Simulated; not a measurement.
Base system: Mg₂Ge in the anti-fluorite structure (space group Fm-3m, No. 225; a = 6.421 Å). Axes: x, y, z lie along the cube axes.

The values are results of PBE (PAW, no spin-orbit coupling), not measurements.

Free-standing slabs (3 atom(s) a layer) normal to [111] with 15 Å of vacuum; in-plane cell held at bulk.

One change was made to it. Results:

| quantity | base | after |
|---|---|---|
| valence-band top at Γ (three highest levels, from the VBM) | 0.00, 0.00, 0.00 eV | 0.00, 0.00, -0.21 eV |
| band gap | 0.17 eV | 0.43 eV |

**Question.** What was done to the base?
A. 1 layer
B. 6 layers
C. 4 layers
D. 2 layers
E. 5 layers

**Answer.** C, 4 layers. For comparison, the band gap in the other runs: 2 layers gives 0.69 eV; 5 layers gives 0.37 eV; 1 layer gives 0.61 eV; 6 layers gives 0.33 eV.

No phonon test of stability was made. The zero or small gap of Mg2Ge can change with the level of theory.
